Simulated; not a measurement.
Total energies of slabs of the (10-10) face of wurtzite AlN (15.708 Å² a face), relaxed in the 1x1 cell at growing thickness on one mesh; they count from the potentials' own zero. For a series of one composition E(N) = N·e + 2γA once the faces are apart.

Level of theory: PBE (plane waves to 420 eV, PAW).

| slab | atoms N | E (eV) |
|---|---|---|
| 8 atoms | 8 | -3693.150 |
| 12 atoms | 12 | -5541.399 |
| 16 atoms | 16 | -7389.865 |
| 20 atoms | 20 | ? |
| 24 atoms | 24 | -11086.872 |
| 28 atoms | 28 | -12935.380 |
| 36 atoms | 36 | -16632.396 |

Task: Fit a straight line y = a·x + b by least squares to the 6 complete rows (x: atoms N; y: E (eV)).

Result: the means are x̄ = 20.6666667 and ȳ = -9546.51033; Σ(x − x̄)² = 557.33 and Σ(x − x̄)(y − ȳ) = -257554.371, so a = -462.11909 and b = ȳ − a·x̄ = 3.9508. The largest residual is 0.1481. The slope only approximates the bulk energy an atom, and γ = b/2A = 2.01 J/m² (1 eV/Å² = 16.02 J/m²) is too low: in the thinnest slabs the two faces still interact, which tilts the line. The thickest slab against a separate bulk run gives 2.13 J/m², the better value.

Task: What does the line predict for the withheld row, 20 atoms, and what did the calculation give?

Result: the line gives -9238.431; the calculation gave -9238.366, a miss of 0.065, of the size of the fitted rows' residuals. These are no random scatter or rounding: they come from the thinnest slabs, which don't yet follow the straight line of the thicker ones.
